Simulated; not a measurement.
Take KNbO$_{3}$ (space group P4mm, No. 99; a = 3.992 Å, c = 4.229 Å) as the base. Axes: x, y, z lie along a, b, c of the conventional cell.

Structures relaxed with PBE, no spin-orbit coupling, earlier PAW set.

Base:

Simulated powder pattern, Cu Kα1, λ = 1.54056 Å (kinematic, ideal powder, no thermal factors, no anomalous dispersion; the 10 strongest lines at most, above 2 %, up to 2θ = 90°):

| 2θ (°) | I/Imax (%) | hkl |
|---|---|---|
| 20.99 | 23 | (001) |
| 22.25 | 40 | (100) |
| 30.78 | 100 | (101) |
| 31.67 | 45 | (110) |
| 42.73 | 21 | (002) |
| 45.40 | 37 | (200) |
| 54.15 | 19 | (112) |
| 55.85 | 35 | (211) |
| 64.11 | 21 | (202) |
| 88.26 | 11 | (213) |

After one change:

Simulated powder pattern, Cu Kα1, λ = 1.54056 Å (kinematic, ideal powder, no thermal factors, no anomalous dispersion; the 10 strongest lines at most, above 2 %, up to 2θ = 90°):

```json
[
 {"2θ (°)": "20.91", "I/Imax (%)": "23"},
 {"2θ (°)": "22.17", "I/Imax (%)": "40"},
 {"2θ (°)": "30.66", "I/Imax (%)": "100"},
 {"2θ (°)": "31.55", "I/Imax (%)": "45"},
 {"2θ (°)": "42.56", "I/Imax (%)": "21"},
 {"2θ (°)": "45.22", "I/Imax (%)": "37"},
 {"2θ (°)": "53.93", "I/Imax (%)": "19"},
 {"2θ (°)": "55.62", "I/Imax (%)": "35"},
 {"2θ (°)": "63.84", "I/Imax (%)": "21"},
 {"2θ (°)": "87.84", "I/Imax (%)": "11"}
]
```

Task: What was done to the base?
(A) isotropic strain −0.28 %
(B) isotropic strain +0.38 %
(C) uniaxial stress, 2 GPa compression along z
(D) strain tensor (xx, yy, zz, yz, xz, xy) = (−0.07, +0.46, +1.90, +0.16, −1.28, +0.98) %

Result: B, isotropic strain +0.38 %. Its volume per atom is 13.63 Å³ against 13.48 Å³, and its space group is P4mm (No. 99).

Stability under load was not tested beyond the relaxation. This is not the structure that KNbO3 has at room temperature and ambient pressure.
